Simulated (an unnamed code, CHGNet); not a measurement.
For HgO (P3₂21, No. 154, 6 atoms in the cell; start mp-1077107; a measured phase of this formula has another space group), the machine-learned potential CHGNet 0.3.0 (trained on PBE and PBE+U data) gives:

- lattice parameter a: 3.726 Å
- c axis length: 9.021 Å

Question: What does PBE-D4 in the unnamed code (PAW) give for the same quantities?

Answer: 
- lattice constant a: 3.661 Å (shrinks by 1.7 %)
- lattice parameter c: 8.841 Å (falls by 2.0 %)

Changes are worked out from the printed values.

Unless a cell is named, each level is at its own relaxed cell (CHGNet 0.3.0 18.08, PBE-D4 17.10 Å³/atom).

Levels without +SOC leave out spin–orbit coupling, which shifts energies and cells of such heavy elements.

Caveats: the relaxation could not lower the start's symmetry, so the cell can be a saddle point above a distorted one (CHGNet 0.3.0, PBE-D4). The unnamed code's density-functional and Hartree–Fock values are scalar-relativistic unless marked +SOC, with PAW data made under PBE.

A start named mp-… is a Materials Project structure, which need not be a measured phase.

The unnamed code is an electronic-structure program.
